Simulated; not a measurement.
GaN under load (space group P6_3mc), PBEsol, rigid bands. Condition of this run: biaxial strain xx = yy = -1.5 %, z clamped. Band gap 2.01 eV, N_c = 2.08e18 cm⁻³ and N_v = 8.62e19 cm⁻³ at 300 K, conductivity masses along x (a = (3.13, 0.00, 0.00) Å; b = (-1.57, 2.71, 0.00) Å; c = (0.00, 0.00, 5.19) Å) of 0.202 mₑ (electrons) and 1.15 mₑ (holes). Take k_BT = 0.02585 eV.

Question: Find the intrinsic carrier density and the intrinsic Fermi level.

Answer: n_i = √(N_c N_v) exp(−E_g/2k_BT) = 1.34e19 × exp(−38.88); with the unrounded gap of 2.0109 eV it comes to 172 cm⁻³. The level lies (k_BT/2) ln(N_v/N_c) = 48 meV from mid-gap (positive towards the conduction band). Each 0.1 eV added to the gap lowers n_i by a factor of 6.9.

Question: What thermal injection velocity √(2k_BT/πm) limits a ballistic channel along the direction named?

Answer: 1.20e7 cm/s for electrons and 5.02e6 cm/s for holes, a ratio of √(m_h/m_e) = 2.39, for dilute carriers.

Rigid bands with the computed gap; masses take one relaxation time for all states. Spin-orbit coupling is left out; where it splits the top of the valence band, N_v and the p-type Seebeck coefficient come out somewhat high without it.
